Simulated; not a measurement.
Defect: La vacancy in LaNbO4 (I4_1/a), charge state -3. Level of theory: PBE, PAW (plane waves to 420 eV).

96-site cell at the relaxed PBE lattice, the Γ point alone, smearing 0.01 eV, spin-restricted, no finite-size correction. Static, classical nuclei. Spin-orbit coupling is left out. The charge state is imposed; whether it is stable for some Fermi level was not computed. Forms of the defect that were not tried may lie lower.

Barriers: single points on a 2×2×2 k-point mesh shifted by half a step at the bands' geometries.

The step: a nearby La atom hops onto the vacant site; the atom moves 3.77 Å along (-0.47, 0.00, 0.24) of the unit cell; the moving atom starts with neighbours O at 2.41, O at 2.43, O at 2.49, O at 2.51, 2 O at 2.56, O at 2.58, O at 2.65 Å and ends with O at 2.41, O at 2.43, O at 2.49, O at 2.51, 2 O at 2.56, O at 2.58, O at 2.65 Å.

Problem. Give the migration barrier of this step at the level PBE, PAW.

Solution. 48.7 kcal/mol, the same both ways. At the saddle the moving atom has neighbours 2 O at 2.21, 2 O at 2.50 Å. The saddle point's order was not checked, and it lies on a symmetry element of the cell, where a band can be held.
